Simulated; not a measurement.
Bare Os wire along [11-20], 9 atoms a period

All values below come from PBE (plane waves to 420 eV, PAW). Mesh 1×1×22. No spin polarisation, so a magnetic state wasn't tested. One-dimensional cell, images about 11 Å apart. An idealised model, cut from the bulk lattice. Symmetry and one short period hold its shape; lower forms weren't sought. Values not marked SOC lack spin–orbit coupling. Buckling under compression is shut out by symmetry and the short period.

```
Item                                                            Value
-----------------------------------------------  --------------------
period along the axis (9 atoms)                               2.664 Å
largest distance between nuclei across the axis                6.14 Å
energy over the bulk Os                                +1559 meV/atom
PBE gap                                          none (under 0.01 eV)
work function (PBE)                                           4.76 eV
axial stiffness dF/dε                                          334 nN
```

```xyz
9
Lattice="17.0000 0.0000 0.0000 0.0000 15.5000 0.0000 0.0000 0.0000 2.6642" Properties=species:S:1:pos:R:3 pbc="T T T"
Os     5.8883     5.6464     0.0000
Os     5.8883     9.8536     0.0000
Os     6.5024     7.7500     1.3321
Os     8.0916     5.6083     1.3321
Os     8.0916     9.8917     1.3321
Os     8.8705     7.7500     0.0000
Os    10.3837     5.6710     0.0000
Os    10.3837     9.8290     0.0000
Os    11.2092     7.7500     1.3321
```
